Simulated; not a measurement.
CsCl-type ScAu

Method: PBE (PAW).

Settings: plane-wave cutoff 520 eV, scalar-relativistic PAW data made under PBE.

Cell (relaxed at this level):

Space group Pm-3m (No. 221); a = b = c = 3.4058 Å, α = β = γ = 90.00°

```json
[
 {"atom": "Sc", "site": "1b", "symmetry": "m-3m", "x": "0.5000", "y": "0.5000", "z": "0.5000"},
 {"atom": "Au", "site": "1a", "symmetry": "m-3m", "x": "0.0000", "y": "0.0000", "z": "0.0000"}
]
```

For CsCl-type ScAu, the lattice parameter a comes out as 3.406 Å.

Spin–orbit coupling is not included; it can shift volumes and moduli of such heavy elements.

Computed values are for the static lattice.

The result took around 50 core-seconds (rough).
